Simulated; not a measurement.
For quartz-high SiO2 (high-temperature phase), PBE-D3(BJ) (PAW) gives:

```
Item                           Result
---------------------  --------------
lattice constant a            5.081 Å
c axis length                 5.569 Å
cohesive energy          6.50 eV/atom
enthalpy of formation  -2.791 eV/atom
```

### Question
What does r²SCAN-D4 (plane waves, PAW) give for the same quantities?

### Answer

- lattice constant a: 5.054 Å (drops by 0.5 %)
- lattice parameter c: 5.539 Å (shrinks by 0.5 %)
- cohesive energy: 6.53 eV/atom (grows by 0.03 eV/atom)
- formation enthalpy: -3.038 eV/atom (moves by -0.247 eV/atom)

Changes are worked out from the printed values.

Unless a cell is named, each level is at its own relaxed cell (PBE-D3(BJ) 13.83, r²SCAN-D4 13.61 Å³/atom).

Caveats: symmetry holds this phase in the static calculation, where it need not be a minimum (PBE-D3(BJ), r²SCAN-D4). The program's density-functional and Hartree–Fock values are scalar-relativistic unless marked +SOC, with PAW data made under PBE.
